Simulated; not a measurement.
A computed series for BaTe: response to strain

The reference is BaTe in the rock salt structure (space group Fm-3m, No. 225; a = 6.9414 Å). Axes: x, y, z lie along the cube axes.

Strains are applied to the cell and any free atomic positions relax.

Level of theory: PBEsol (PAW, no spin-orbit coupling).

Notes on the quantities. pressure: mean of the normal stresses, compression positive; energy relative to the base: free energy F.

```
change                       band gap   pressure  energy relative to the base  smallest direct gap
---------------------------  --------  ---------  ---------------------------  -------------------
base                          1.46 eV   0.00 GPa                   0 meV/atom              1.82 eV
tensor shear ε_xy = +2.00 %   1.39 eV  -0.01 GPa                            …              1.73 eV
tensor shear ε_xy = +0.29 %   1.45 eV   0.00 GPa                 0.0 meV/atom              1.81 eV
tensor shear ε_xy = +0.86 %   1.43 eV   0.00 GPa                +0.4 meV/atom                    …
tensor shear ε_xy = +1.71 %   1.40 eV   0.00 GPa                +1.7 meV/atom              1.74 eV
tensor shear ε_xy = +1.43 %   1.41 eV   0.00 GPa                +1.2 meV/atom              1.75 eV
tensor shear ε_xy = +0.57 %   1.44 eV   0.00 GPa                +0.2 meV/atom              1.79 eV
tensor shear ε_xy = +1.14 %   1.42 eV   0.00 GPa                +0.7 meV/atom              1.77 eV
```

### Question
Complete the table.

### Answer

- tensor shear ε_xy = +2.00 %, energy relative to the base: +2.3 meV/atom
- tensor shear ε_xy = +0.86 %, smallest direct gap: 1.78 eV

Spin-orbit coupling, missing from the scalar runs, can matter with Te. No phonon test of stability was made.
